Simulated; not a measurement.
The parent structure is AgCl in the rock salt structure (space group Fm-3m, No. 225; a = 5.6115 Å). Axes: x, y, z lie along the cube axes.

The values are results of PBE (PAW; 420 eV plane waves; scalar-relativistic without spin-orbit coupling), not measurements.

Strains are applied to the cell and any free atomic positions relax; under biaxial strain the out-of-plane vector relaxes too.

One change was made to it. Results:

The electron mass becomes 0.25 mₑ out of plane, 0.29 mₑ in plane (at Γ) (base: 0.27 mₑ (at Γ)); the energy rises by 2.6 meV/atom.

### Question
Which change produced these results?
(A) biaxial strain −2.50 %, plane normal [001], relaxed out of plane
(B) biaxial strain +1.00 %, plane normal [001], relaxed out of plane
(C) biaxial strain +2.50 %, plane normal [001], relaxed out of plane
(D) biaxial strain +1.50 %, plane normal [001], relaxed out of plane

### Answer
C, biaxial strain +2.50 %, plane normal [001], relaxed out of plane. For comparison, the electron mass in the other runs: biaxial strain +1.00 %, plane normal [001], relaxed out of plane gives 0.26 mₑ out of plane, 0.28 mₑ in plane (at Γ); biaxial strain −2.50 %, plane normal [001], relaxed out of plane gives 0.30 mₑ out of plane, 0.26 mₑ in plane (at Γ); biaxial strain +1.50 %, plane normal [001], relaxed out of plane gives 0.26 mₑ out of plane, 0.28 mₑ in plane (at Γ).

The levels and masses belong to the bands next to the band gap. Effective masses come from finite differences of ±0.01 Å⁻¹. Whether these cells are dynamically stable was not tested.
